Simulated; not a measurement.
Here is the system:

End structure of Mo on a Ag site (surface) in a 3x3 cell of the 1x1 (111) surface of fcc Ag:

```yaml
crystal:
  lattice:
    - [8.80015, 0.00000, 0.00000]
    - [-4.40007, 7.62115, 0.00000]
    - [0.00000, 0.00000, 26.50000]
  atoms:
    - { symbol: Ag, position: [0.11111, 0.22222, 0.36572] }
    - { symbol: Ag, position: [0.11111, 0.55556, 0.36572] }
    - { symbol: Ag, position: [0.11111, 0.88889, 0.36572] }
    - { symbol: Ag, position: [0.44444, 0.22222, 0.36572] }
    - { symbol: Ag, position: [0.44444, 0.55556, 0.36572] }
    - { symbol: Ag, position: [0.44444, 0.88889, 0.36572] }
    - { symbol: Ag, position: [0.77778, 0.22222, 0.36572] }
    - { symbol: Ag, position: [0.77778, 0.55556, 0.36572] }
    - { symbol: Ag, position: [0.77778, 0.88889, 0.36572] }
    - { symbol: Ag, position: [0.22282, 0.11052, 0.45516] }
    - { symbol: Ag, position: [0.22282, 0.44564, 0.45516] }
    - { symbol: Ag, position: [0.22190, 0.77762, 0.45642] }
    - { symbol: Ag, position: [0.55572, 0.11143, 0.45642] }
    - { symbol: Ag, position: [0.55576, 0.44455, 0.45573] }
    - { symbol: Ag, position: [0.55572, 0.77762, 0.45642] }
    - { symbol: Ag, position: [0.88770, 0.11052, 0.45516] }
    - { symbol: Ag, position: [0.88879, 0.44455, 0.45573] }
    - { symbol: Ag, position: [0.88879, 0.77758, 0.45573] }
    - { symbol: Ag, position: [0.00028, 0.00056, 0.54410] }
    - { symbol: Ag, position: [0.00028, 0.33306, 0.54410] }
    - { symbol: Ag, position: [0.99986, 0.66660, 0.54599] }
    - { symbol: Ag, position: [0.33332, 0.00001, 0.54593] }
    - { symbol: Ag, position: [0.33278, 0.33306, 0.54410] }
    - { symbol: Ag, position: [0.33332, 0.66665, 0.54593] }
    - { symbol: Ag, position: [0.66668, 0.00001, 0.54593] }
    - { symbol: Ag, position: [0.66674, 0.33347, 0.54599] }
    - { symbol: Ag, position: [0.66674, 0.66660, 0.54599] }
    - { symbol: Mo, position: [0.11111, 0.22222, 0.62809] }
    - { symbol: Ag, position: [0.11104, 0.55005, 0.63645] }
    - { symbol: Ag, position: [0.11104, 0.89432, 0.63645] }
    - { symbol: Ag, position: [0.43901, 0.22230, 0.63645] }
    - { symbol: Ag, position: [0.43901, 0.55005, 0.63645] }
    - { symbol: Ag, position: [0.44444, 0.88889, 0.63569] }
    - { symbol: Ag, position: [0.78328, 0.22230, 0.63645] }
    - { symbol: Ag, position: [0.77778, 0.55556, 0.63575] }
    - { symbol: Ag, position: [0.78328, 0.89432, 0.63645] }
```

Model: 36-atom slab, 7.1 Å thick at the start (thin: gaps and levels are the slab's own), 4x4x1 mesh, Fermi-Dirac 0.1 eV, dipole correction, 9 atoms held, the rest relaxed; start symmetry kept, larger cells not searched; no spin, no spin-orbit, no U.

Predict the work function of the top face from PBE.

4.57 eV

Estimate the change of the work function that PBE returns for this input.

0.13 eV

Estimate the formation energy against fcc Ag, bcc Mo that PBE returns for this input.

3.73 eV

Estimate the change of the step from the bottom to the top vacuum level, against the clean slab that PBE returns for this input.

0.088 eV
